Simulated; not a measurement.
Start of a relaxation of hcp Ru (0 0 1) on corundum (0 0 1) (film strained to the substrate, faces as cut), prepared with a machine-learned potential:

```yaml
crystal:
  lattice:
    - [4.80875, 0.00000, 0.00198]
    - [-2.40438, 4.16450, -0.00606]
    - [-1.99196, -0.72873, 28.15445]
  atoms:
    - { symbol: Al, position: [0.05739, 0.01948, 0.11834] }
    - { symbol: Al, position: [0.69522, 0.34251, 0.06130] }
    - { symbol: Al, position: [0.38574, 0.68444, 0.10852] }
    - { symbol: Al, position: [0.75743, 0.36455, 0.18375] }
    - { symbol: O, position: [0.71352, 0.00094, 0.07737] }
    - { symbol: O, position: [0.34834, 0.33514, 0.07731] }
    - { symbol: O, position: [0.71919, 0.69425, 0.15365] }
    - { symbol: O, position: [0.40687, 0.00098, 0.15367] }
    - { symbol: O, position: [0.10031, 0.38204, 0.15366] }
    - { symbol: O, position: [0.04778, 0.70024, 0.07737] }
    - { symbol: Al, position: [0.80581, 0.38317, 0.27903] }
    - { symbol: Al, position: [0.43323, 0.70125, 0.20151] }
    - { symbol: Al, position: [0.12997, 0.04570, 0.26102] }
    - { symbol: Al, position: [0.50251, 0.72890, 0.33843] }
    - { symbol: O, position: [0.47619, 0.37415, 0.23107] }
    - { symbol: O, position: [0.08752, 0.67869, 0.23112] }
    - { symbol: O, position: [0.45858, 0.05472, 0.30819] }
    - { symbol: O, position: [0.15504, 0.36179, 0.30832] }
    - { symbol: O, position: [0.84783, 0.75093, 0.30822] }
    - { symbol: O, position: [0.78097, 0.06750, 0.23108] }
    - { symbol: Al, position: [0.54935, 0.74924, 0.43153] }
    - { symbol: Al, position: [0.17805, 0.06653, 0.35655] }
    - { symbol: Al, position: [0.87704, 0.41342, 0.42132] }
    - { symbol: Al, position: [0.24170, 0.09413, 0.48327] }
    - { symbol: O, position: [0.21548, 0.73612, 0.38562] }
    - { symbol: O, position: [0.83247, 0.04891, 0.38558] }
    - { symbol: O, position: [0.21909, 0.42839, 0.46132] }
    - { symbol: O, position: [0.88929, 0.73529, 0.46242] }
    - { symbol: O, position: [0.58322, 0.09876, 0.46221] }
    - { symbol: O, position: [0.52973, 0.43216, 0.38560] }
    - { symbol: Ru, position: [0.95673, 0.57167, 0.57929] }
    - { symbol: Ru, position: [0.28680, 0.22763, 0.57395] }
    - { symbol: Ru, position: [0.62194, 0.90367, 0.57873] }
    - { symbol: Ru, position: [0.65549, 0.59465, 0.65081] }
    - { symbol: Ru, position: [0.99515, 0.26377, 0.65079] }
    - { symbol: Ru, position: [0.32610, 0.93472, 0.65070] }
    - { symbol: Ru, position: [0.02995, 0.61694, 0.72613] }
    - { symbol: Ru, position: [0.36449, 0.28439, 0.72797] }
    - { symbol: Ru, position: [0.69806, 0.95108, 0.72659] }
    - { symbol: Ru, position: [0.73730, 0.63469, 0.80135] }
    - { symbol: Ru, position: [0.06768, 0.30035, 0.80152] }
    - { symbol: Ru, position: [0.40227, 0.96516, 0.80125] }
    - { symbol: Ru, position: [0.10868, 0.64791, 0.87801] }
    - { symbol: Ru, position: [0.44110, 0.31308, 0.87689] }
    - { symbol: Ru, position: [0.77404, 0.97979, 0.87801] }
    - { symbol: Ru, position: [0.80781, 0.65433, 0.95015] }
    - { symbol: Ru, position: [0.14731, 0.32614, 0.94979] }
    - { symbol: Ru, position: [0.47959, 0.99743, 0.95040] }
```

Method: PBE (plane waves to 420 eV, PAW). Spin–orbit coupling is left out; the runs are not spin-polarised. Its k-point mesh 6×6×1, Fermi–Dirac width 0.05 eV.

Held fixed: cell quantities a, b, gamma; free forces relaxed under 0.04 eV/Å.

Task: What does it relax into, and how much energy is released?

Result: The energy falls by 2.870 eV, and the end has space group P-1.

```yaml
crystal:
  lattice:
    - [4.80761, 0.00061, -0.10490]
    - [-2.40319, 4.16387, 0.10482]
    - [-2.61656, -0.34279, 26.34318]
  atoms:
    - { symbol: Al, position: [0.99409, 0.01318, 0.10483] }
    - { symbol: Al, position: [0.61883, 0.34649, 0.04193] }
    - { symbol: Al, position: [0.32053, 0.67984, 0.09459] }
    - { symbol: Al, position: [0.70773, 0.34666, 0.17527] }
    - { symbol: O, position: [0.63989, 0.99842, 0.06009] }
    - { symbol: O, position: [0.27382, 0.33748, 0.06007] }
    - { symbol: O, position: [0.66317, 0.68160, 0.14254] }
    - { symbol: O, position: [0.35089, 0.98889, 0.14254] }
    - { symbol: O, position: [0.04365, 0.36933, 0.14254] }
    - { symbol: O, position: [0.97900, 0.70353, 0.06008] }
    - { symbol: Al, position: [0.77582, 0.34678, 0.27740] }
    - { symbol: Al, position: [0.38706, 0.68002, 0.19420] }
    - { symbol: Al, position: [0.09623, 0.01345, 0.25801] }
    - { symbol: Al, position: [0.48498, 0.68020, 0.34123] }
    - { symbol: O, position: [0.43620, 0.34766, 0.22619] }
    - { symbol: O, position: [0.04807, 0.65219, 0.22619] }
    - { symbol: O, position: [0.43595, 0.01266, 0.30930] }
    - { symbol: O, position: [0.13120, 0.31985, 0.30930] }
    - { symbol: O, position: [0.82405, 0.70796, 0.30930] }
    - { symbol: O, position: [0.74077, 0.04033, 0.22619] }
    - { symbol: Al, position: [0.55141, 0.68028, 0.44087] }
    - { symbol: Al, position: [0.16430, 0.01353, 0.36017] }
    - { symbol: Al, position: [0.87786, 0.34694, 0.43062] }
    - { symbol: Al, position: [0.25307, 0.01360, 0.49350] }
    - { symbol: O, position: [0.20885, 0.67863, 0.39294] }
    - { symbol: O, position: [0.82843, 0.99084, 0.39294] }
    - { symbol: O, position: [0.23205, 0.36172, 0.47537] }
    - { symbol: O, position: [0.89288, 0.65653, 0.47539] }
    - { symbol: O, position: [0.59816, 0.02261, 0.47541] }
    - { symbol: O, position: [0.52110, 0.37124, 0.39294] }
    - { symbol: Ru, position: [0.95387, 0.66281, 0.56834] }
    - { symbol: Ru, position: [0.30194, 0.36308, 0.56809] }
    - { symbol: Ru, position: [0.65308, 0.01383, 0.56833] }
    - { symbol: Ru, position: [0.68777, 0.67954, 0.64587] }
    - { symbol: Ru, position: [0.02170, 0.34644, 0.64603] }
    - { symbol: Ru, position: [0.35424, 0.01322, 0.64529] }
    - { symbol: Ru, position: [0.07622, 0.68057, 0.72722] }
    - { symbol: Ru, position: [0.40871, 0.34591, 0.72687] }
    - { symbol: Ru, position: [0.74142, 0.01311, 0.72718] }
    - { symbol: Ru, position: [0.79547, 0.67935, 0.80820] }
    - { symbol: Ru, position: [0.13023, 0.34679, 0.80823] }
    - { symbol: Ru, position: [0.46299, 0.01399, 0.80854] }
    - { symbol: Ru, position: [0.18395, 0.68036, 0.88954] }
    - { symbol: Ru, position: [0.51743, 0.34669, 0.89013] }
    - { symbol: Ru, position: [0.84998, 0.01350, 0.88938] }
    - { symbol: Ru, position: [0.91786, 0.69718, 0.96707] }
    - { symbol: Ru, position: [0.21864, 0.34609, 0.96709] }
    - { symbol: Ru, position: [0.56983, 0.99690, 0.96733] }
```
